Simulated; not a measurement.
The parent structure is the paraelectric high-temperature phase of LiNbO$_{3}$, not its ferroelectric R3c ground state (space group R-3c, No. 167; a = 5.1823 Å, c = 13.6476 Å (hexagonal axes)).

Level of theory: PBEsol, PAW, cutoff 420 eV, no spin-orbit coupling.

For the base:

The band gap is 2.55 eV and the shortest interatomic distance is 1.967 Å. The gap character is indirect, Γ–S₀ (43 % along) → F.

Now apply this change: cell and atoms relaxed at a pressure of 5 GPa.

Task: How does this affect the band gap?

Result: The band gap grows by 0.10 eV to 2.65 eV.

Task: Predict the new shortest interatomic distance.

Result: The shortest interatomic distance drops by 0.047 Å to 1.920 Å.

Task: How does this affect the gap character?

Result: The gap character goes from indirect, Γ–S₀ (43 % along) → F to indirect, Γ → F.

Load acts through the strain it causes; cell and atoms are relaxed under it. The relaxations kept the R-3c symmetry, so the polar distortion to R3c could not set in. Competing high-pressure phases were not computed.
